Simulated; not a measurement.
**Effect of Mg interstitial (started 1.92 Å from the nearest host atom), symmetric start on Mg**

The parent structure is a 16-atom supercell of Mg in the hcp (Mg type) structure (space group P6_3/mmc, No. 194; a = 3.186 Å, c = 5.224 Å) at its relaxed geometry.

The change: a neutral Mg interstitial (started 1.92 Å from the nearest host atom), symmetric start, atoms relaxed at fixed cell.

Method: DFT with PBE, PAW potentials and a 420 eV plane-wave cutoff, spin-orbit coupling left out. k-mesh 6×6×6 (Γ-centred); smearing 0.05 eV (Fermi–Dirac).

```json
[
 {"quantity": "pressure", "base": "0.0 GPa", "changed": "3.9 GPa", "shift": "+3.9 GPa"},
 {"quantity": "largest displacement of a host atom from its site in the perfect cell", "base": "–", "changed": "0.86 Å", "shift": "–"},
 {"quantity": "final site of the added atom", "base": "–", "changed": "8 Mg at 2.78–3.17 Å", "shift": "–"}
]
```

Final structure:

```xyz
17
Lattice="6.3728 0.0000 -5.2238 -3.1864 5.5190 0.0000 6.3728 0.0000 5.2238" Properties=species:S:1:pos:R:3 pbc="T T T"
Mg     6.2683     1.7493    -1.5469
Mg     4.7083     4.4931    -1.4756
Mg     9.9800     1.9892    -1.0206
Mg     7.7197     4.2831    -1.6901
Mg     6.8122     2.3258     3.3494
Mg     5.0799     4.8162     3.5916
Mg     3.2132     1.9213    -0.8522
Mg     1.7117     4.7353    -0.8638
Mg     1.9901     0.9751     1.6901
Mg    -0.3398     3.3897     1.0206
Mg     4.9102     0.9652     1.5469
Mg     3.3140     3.6881     1.4756
Mg     7.7889     0.8853     0.8638
Mg     6.2888     3.6970     0.8522
Mg     4.1389     0.7824    -3.3494
Mg     2.8484     3.5278    -3.5916
Mg    -0.2242     0.3883     0.0000
```

Cost of the whole job for the changed cell (relaxation, final SCF and bands): about 30 core-minutes (a rough figure).

In so small a cell the defect repeats every few ångströms: this is an ordered compound, not a dilute defect. The defect started on the symmetric site and kept its symmetry, so it may sit on a saddle. The defect cell is not spin-polarised.
